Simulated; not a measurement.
**Effect of pressure 4.5 GPa on HgSe**

Consider HgSe in the zinc blende structure (space group F-43m, No. 216; a = 6.2600 Å).

Modification: a hydrostatic pressure of 4.5 GPa.

All numbers come from DFT with PBE, PAW potentials and a 420 eV plane-wave cutoff, no spin-orbit coupling. Γ-centred 13×13×13 mesh, Fermi–Dirac width 0.05 eV.

```tsv
quantity	base	changed	shift
volume per atom	30.66 Å³	28.16 Å³	-2.507 Å³
lattice parameter a	6.260 Å	6.084 Å	-0.176 Å
shortest interatomic distance	2.711 Å	2.635 Å	-0.076 Å
band gap	zero	zero	–
```

Final structure:

```
HgSe
1.0
    0.00000     3.04224     3.04224
    3.04224     0.00000     3.04224
    3.04224     3.04224     0.00000
Hg Se
1 1
Direct
  0.00000   0.00000   0.00000
  0.75000   0.75000   0.75000
```

With Hg present, leaving out spin-orbit coupling can change the band edges. Load acts through the strain it causes; cell and atoms are relaxed under it. Stability against distortions was not tested. Real HgSe turns from zinc blende to the denser cinnabar structure well below 4.5 GPa; that phase was not computed, so the compressed zinc blende cell here is hypothetical. All final runs are without spin polarisation. Zinc blende HgSe is known as a semimetal with inverted bands, so its zero gap at zero pressure is no mere error of the functional.
